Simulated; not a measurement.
```yaml
crystal:
  lattice:
    - [3.66429, 0.00000, 0.00000]
    - [-1.83214, 3.17337, 0.00000]
    - [0.00000, 0.00000, 26.68000]
  atoms:
    - { symbol: S, position: [0.66667, 0.33333, 0.34141] }
    - { symbol: Sn, position: [0.00000, 0.00000, 0.39696] }
    - { symbol: S, position: [0.33333, 0.66667, 0.45257] }
    - { symbol: Se, position: [0.66667, 0.33333, 0.55898] }
    - { symbol: Pt, position: [0.33333, 0.66667, 0.60927] }
    - { symbol: Se, position: [0.00000, 0.00000, 0.65992] }
```

Values marked by level come from PBE+D3(BJ) (plane waves to 420 eV, PAW); PBE (plane waves to 420 eV, PAW); r2SCAN (plane waves to 500 eV, PAW); PBE+D3(BJ) with spin-orbit coupling (plane waves to 420 eV, PAW); HSE06 (plane waves to 420 eV, PAW). Geometries and values that name no level are of the first. Values not marked SOC have no spin–orbit coupling. Its k-point mesh 9×9×1, Fermi–Dirac width 0.01 eV. HSE06 ran on meshes of its own (9×9×1); its edges and gaps are taken over the mesh and over extra points off it, mostly where PBE has its edges. A dipole correction is on.

Problem. Name the layers and their stacking, and give its binding, gap and band alignment.

Solution. PtSe2 (1×1) on SnS2 (1×1), started at antiparallel, shifted by (1/3,2/3) (SnS2 octahedral (1T); PtSe2 octahedral (1T); facing atoms over hollows or bridges; layers strained to one cell).
The step of the vacuum level across the stack (top less bottom) comes out as -0.15 eV, the in-plane strain of PtSe2 against the same sheet relaxed alone is -1.1 % and the interaction energy of the frozen layers is -24.2 meV/Å². The interaction energy without the D3 term at this geometry comes out as +5.2 meV/Å² and the interaction energy at r2SCAN, without a dispersion term, at this geometry is -0.8 meV/Å². The r2SCAN gap over the mesh and listed points off it comes out as 0.79 eV, the spacing and interaction energy when relaxed at plain PBE (a flat surface, so the spacing is loose) comes out as 4.0 Å and -0.7 meV/Å² and the PBE gap over the mesh and listed points off it comes out as 0.54 eV, indirect (lowest direct gap 1.57 eV). The valence and conduction edges under the vacuum level of the lower face comes out as 5.71 and 5.17 eV. The HSE06 gap at the same geometry is 1.12 eV, the PBE+SOC gap at the same geometry is 0.37 eV and the valence and conduction offsets, upper less lower, from the shift of the potential inside the sheets is +1.06 and +0.80 eV. The pair of offsets from the separate layers' vacuum levels is +1.22 and +0.95 eV. The alignment is type II (staggered).
